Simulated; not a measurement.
Consider an 8-atom supercell of ZrN in the rock salt structure (space group Fm-3m, No. 225; a = 4.586 Å) at its relaxed geometry.

Method: DFT with r2SCAN, PAW potentials and a 500 eV plane-wave cutoff, without spin-orbit coupling, earlier PAW set.

Base values:

The mean distance from the defect site to its nearest host atoms comes out as 2.29 Å and the pressure comes out as 0.0 GPa.

The change: one N atom is removed, atoms relaxed at fixed cell, starting from a slightly rattled geometry.

Problem. Estimate the effect on the largest displacement of a host atom from its site in the perfect cell.

Solution. The largest displacement of a host atom from its site in the perfect cell comes out as 0.00 Å.

Problem. What does the calculation give for the mean distance from the defect site to its nearest host atoms after the change?

Solution. The mean distance from the defect site to its nearest host atoms is still 2.29 Å.

Problem. Predict the new pressure.

Solution. The pressure remains 0.0 GPa.

In so small a cell the defect repeats every few ångströms: this is an ordered compound, not a dilute defect. The final runs are not spin-polarised. An odd electron count without spin: Zr4N3 and ZrN. The defect cell is not spin-polarised.
